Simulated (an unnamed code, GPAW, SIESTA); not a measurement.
ScGaCu (P-1, 6 atoms in the cell) computed with different codes at matched settings

Self-consistent single point.

```xyz
6
Lattice="4.1501 0.0000 0.0000 2.0745 4.8563 0.0000 2.0686 -0.5607 4.9005" Properties=species:S:1:pos:R:3 pbc="T T T"
Sc     6.2170     3.3865     3.4678
Sc     2.0762     0.9091     1.4327
Ga     2.0722     3.7375     0.5847
Ga     6.2209     0.5580     4.3158
Cu     4.1474     2.8530     1.4344
Cu     4.1457     1.4426     3.4661
```

Shared settings, as the unnamed code writes them: kpoints.mp_grid.grid = 5 4 4; scf.occupations.method = fermi_dirac; scf.occupations.width = 0.136 eV. Potentials and cutoffs stand in the table.

```tsv
code	model	pressure (GPa)	largest force (eV/Å)	cutoff
GPAW	PBEsol, GPAW PAW datasets PBEsol (made by gpaw-setup)	-1.36	0.085	850 eV
SIESTA	GGA PBEsol, numerical atomic orbitals DZP, PseudoDojo PBEsol standard norm-conserving potentials (rewritten from UPF to PSML)	-3.72	0.173	grid 350 Ry
unnamed code	PBEsol, PAW files made with PBE	-2.20	0.065	default
```

Size of the force on each atom (eV/Å): Sizes of forces hide their directions.

```tsv
code	Sc1	Sc2	Ga3	Ga4	Cu5	Cu6
GPAW	0.068	0.068	0.085	0.085	0.070	0.070
SIESTA	0.075	0.075	0.173	0.173	0.161	0.161
unnamed code	0.058	0.058	0.065	0.065	0.035	0.035
```

On the unnamed code's run: spin polarisation is off.

The spread over the programs that give each value: pressure within 2.36 GPa; largest force within 0.108 eV/Å.

The potentials differ in their valence shells: GPAW's run has 50 valence electrons in the cell, with the 3d shell of Ga frozen in the core, while SIESTA's has 86 and includes that shell. This can shift pressures and forces too. SIESTA uses small atom-centred bases, whose incompleteness enters pressures, forces and empty levels differently from a plane-wave cutoff. The unnamed code's pressure is given at a fixed set of plane waves, as the other plane-wave codes print theirs; with its correction for the finite basis it is -2.16 GPa. In the pressure, SIESTA (by 1.94) lies more than 1 GPa from the median of the plane-wave programs. In the force vectors, SIESTA (by 0.109) lies more than 0.08 eV/Å from the median of the plane-wave programs.

On the base mesh (5 3 3) the same programs gave: the unnamed code pressure -2.26 GPa; GPAW pressure -1.43 GPa; SIESTA pressure -3.77 GPa.

The starting cell comes from a database of computed structures (which also holds hypothetical and non-ambient phases and stackings), without a prior relaxation at this level.

Left out of this page: CP2K (on another mesh).

Keys are those of the unnamed code.
